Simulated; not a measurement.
The parent structure is Be₂C (space group Fm-3m, No. 225; a = 4.328 Å). Axes: x, y, z lie along the cube axes.

The values are results of an electronic-structure code, PBE, PAW, cutoff 420 eV, spin-orbit coupling left out, not measurements.

Base values:

```
Quantity              Result
-------------------  -------
Smallest direct gap  4.14 eV
```

Now apply this change: compressive biaxial strain of 3.00 % in the plane normal to [001], as in epitaxy on a mismatched substrate; the out-of-plane cell vector and the atoms relax.

How does this affect the energy relative to the base?

The energy grows by 24 meV/atom.

How does this affect the smallest direct gap?

The smallest direct gap shrinks by 0.145 eV, from 4.14 eV to 3.99 eV.

Whether these cells are dynamically stable was not tested.
